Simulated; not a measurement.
A 32-atom cell of B on the Cu site in fcc Cu, charge 0, off equilibrium (a step of a relaxation). These are PBE, PAW (plane waves to 420 eV) values and carry that method's errors. 6×6×6 shifted k-points, no spin polarisation. The relaxation began from host sites. No random moves were made, so the site's symmetry is held.

```
32
Lattice="7.260 0.000 0.000 0.000 7.260 0.000 0.000 0.000 7.260" Properties=species:S:1:pos:R:3 pbc="T T T"
B      0.000     0.000     0.000
Cu     0.000     1.815     1.815
Cu     1.815     0.000     1.815
Cu     1.815     1.815     0.000
Cu     0.000     0.000     3.630
Cu     0.000     1.815     5.445
Cu     1.815     0.000     5.445
Cu     1.815     1.815     3.630
Cu     0.000     3.630     0.000
Cu     0.000     5.445     1.815
Cu     1.815     3.630     1.815
Cu     1.815     5.445     0.000
Cu     0.000     3.630     3.630
Cu     0.000     5.445     5.445
Cu     1.815     3.630     5.445
Cu     1.815     5.445     3.630
Cu     3.630     0.000     0.000
Cu     3.630     1.815     1.815
Cu     5.445     0.000     1.815
Cu     5.445     1.815     0.000
Cu     3.630     0.000     3.630
Cu     3.630     1.815     5.445
Cu     5.445     0.000     5.445
Cu     5.445     1.815     3.630
Cu     3.630     3.630     0.000
Cu     3.630     5.445     1.815
Cu     5.445     3.630     1.815
Cu     5.445     5.445     0.000
Cu     3.630     3.630     3.630
Cu     3.630     5.445     5.445
Cu     5.445     3.630     5.445
Cu     5.445     5.445     3.630
```

Q: Which atoms (counted from 1) feel the largest forces, and how much energy is released by the end of this relaxation?

A: 
| atom | Fx | Fy | Fz | size (eV/Å) |
|---|---|---|---|---|
| Cu2 | 0.00 | -0.33 | -0.33 | 0.46 |
| Cu3 | -0.33 | 0.00 | -0.33 | 0.46 |
| Cu4 | -0.33 | -0.33 | 0.00 | 0.46 |
| Cu6 | 0.00 | -0.33 | 0.33 | 0.46 |
| Cu7 | -0.33 | 0.00 | 0.33 | 0.46 |
| Cu14 | 0.00 | 0.33 | 0.33 | 0.46 |
| Cu12 | -0.33 | 0.33 | 0.00 | 0.46 |
| Cu10 | 0.00 | 0.33 | -0.33 | 0.46 |
| Cu28 | 0.33 | 0.33 | 0.00 | 0.46 |
| Cu23 | 0.33 | 0.00 | 0.33 | 0.46 |
| Cu19 | 0.33 | 0.00 | -0.33 | 0.46 |
| Cu20 | 0.33 | -0.33 | 0.00 | 0.46 |
Relaxation lowers the energy by 0.18 eV.
